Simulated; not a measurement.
Step 13 of a relaxation of a melt-quenched model of amorphous Ti$_{20}$O$_{41}$Cu$_{2}$. It is a model cell: composition and starting density were chosen by hand, and all elements were melted together.

```xyz
63
Lattice="9.1844 -0.0558 0.0449 -0.0558 9.2493 0.0778 0.0449 0.0778 9.0878" Properties=species:S:1:pos:R:3 pbc="T T T"
Ti     0.7710     6.1697     3.7348
Ti     8.7842     2.9162     7.2368
Ti     3.1437     5.9653     8.0133
Ti     7.6830     8.9769     7.6634
Ti     5.4017     8.8295     3.3409
Ti     3.2996     1.8005     3.2972
Ti     6.4798     6.2485     5.2470
Ti     2.1398     9.0077     8.3128
Ti     3.2453     7.8315     5.1380
Ti     4.4638     4.1542     5.7483
Ti     0.3753     6.9432     6.4652
Ti     0.1441     2.7867     3.5240
Ti     2.7368     3.0965     8.7981
Ti     5.3161     1.6439     8.0964
Ti     6.8588     1.8389     2.0730
Ti     8.8366     8.8807     1.7798
Ti     5.2946     7.5792     0.1661
Ti     6.5694     4.9065     2.5540
Ti     3.0580     4.5905     2.4018
Ti     6.5226     4.6956     8.7590
O      7.0072     3.5333     1.1645
O      2.9749     8.9723     6.4091
O      8.9369     2.7258     5.4575
O      3.5358     6.2232     6.1550
O      3.4461     1.3150     8.3781
O      8.8227     1.6297     2.0620
O      6.8586     5.9405     0.9944
O      2.6009     6.1467     3.3508
O      5.2706     1.5574     3.2068
O      8.1617     4.4730     7.9076
O      5.9791     1.0851     0.7005
O      1.2343     7.6842     4.9866
O      5.3741     7.8056     4.9015
O      3.1304     4.1234     7.2413
O      1.4808     6.9228     7.9509
O      7.7204     7.3799     6.5270
O      7.4285     1.6364     7.5113
O      5.1173     3.3404     8.6651
O      2.5607     4.8133     0.4935
O      3.4290     3.4668     4.1533
O      5.7503     8.8483     7.8166
O      7.2079     9.2202     2.9470
O      0.2340     7.4775     2.5481
O      1.0819     2.6681     8.2706
O      3.4740     9.1052     3.6861
O      7.3860     3.2474     3.4969
O      5.0059     6.0116     8.5262
O      7.8325     8.3645     0.2793
O      0.3989     9.1762     7.2480
O      1.2309     9.2443     0.7412
O      4.7646     4.6883     2.0156
O      0.3825     5.4497     5.5215
O      3.5216     7.8335     8.9353
O      1.5213     1.5507     3.9268
O      5.3537     5.1687     4.2793
O      7.6424     5.9649     3.8189
O      0.8646     4.3424     2.9668
O      5.1334     7.7128     1.9860
O      5.0639     2.4216     6.2190
O      6.0393     4.9668     6.5778
O      2.8962     2.5917     1.7105
Cu     1.0841     0.7325     5.5457
Cu     6.3721     2.6041     4.9158
```

These are PBE, scalar-relativistic without spin-orbit coupling (plane waves to 420 eV, PAW) values and carry that method's errors. Sampling: the zone centre alone; Fermi-Dirac width 0.02 eV; no spin polarisation.

### Question
List the forces that the calculation returns.

### Answer

```
atom     Fx     Fy     Fz
----  -----  -----  -----
Ti1    0.01  -0.07   0.06
Ti2   -0.18  -0.06   0.10
Ti3    0.05   0.15   0.03
Ti4   -0.04   0.05   0.03
Ti5   -0.03  -0.12   0.03
Ti6   -0.13  -0.06   0.07
Ti7    0.00  -0.03   0.01
Ti8    0.09  -0.15   0.12
Ti9   -0.01   0.00  -0.02
Ti10  -0.07   0.07   0.18
Ti11  -0.01   0.07   0.02
Ti12  -0.18  -0.02  -0.09
Ti13   0.06   0.00   0.10
Ti14   0.00  -0.06  -0.31
Ti15   0.26   0.02   0.18
Ti16   0.04   0.02   0.00
Ti17   0.21   0.11   0.41
Ti18  -0.05  -0.08   0.11
Ti19  -0.04   0.02   0.01
Ti20  -0.16   0.09  -0.05
O21   -0.08   0.14   0.00
O22    0.07  -0.04   0.03
O23    0.22   0.08   0.20
O24    0.04  -0.01  -0.08
O25    0.05   0.03   0.03
O26   -0.01   0.02  -0.04
O27   -0.07   0.06  -0.16
O28    0.03  -0.05  -0.05
O29    0.01   0.02  -0.07
O30   -0.08  -0.08   0.01
O31   -0.08   0.05  -0.19
O32    0.05   0.04  -0.09
O33    0.04  -0.02   0.01
O34    0.00  -0.01  -0.05
O35   -0.03  -0.02  -0.02
O36   -0.03  -0.05   0.01
O37    0.09  -0.06   0.08
O38    0.09  -0.06   0.02
O39   -0.02  -0.02   0.06
O40    0.02   0.04  -0.05
O41    0.12   0.01   0.07
O42   -0.04   0.05  -0.02
O43   -0.01  -0.02  -0.03
O44   -0.03  -0.02  -0.10
O45    0.02  -0.05   0.02
O46   -0.01   0.00  -0.11
O47   -0.01  -0.20  -0.13
O48    0.02   0.00   0.03
O49    0.06   0.06  -0.14
O50   -0.02   0.00  -0.07
O51    0.07   0.07  -0.02
O52   -0.01   0.04  -0.05
O53   -0.18   0.00  -0.07
O54    0.08   0.04  -0.12
O55    0.07  -0.01   0.02
O56    0.00   0.05  -0.03
O57    0.02   0.07   0.00
O58   -0.03   0.07  -0.15
O59   -0.03   0.10  -0.29
O60    0.00   0.03  -0.03
O61   -0.01   0.00  -0.04
Cu62  -0.09  -0.20   0.18
Cu63  -0.11  -0.08   0.47
```
(forces in eV/Å)
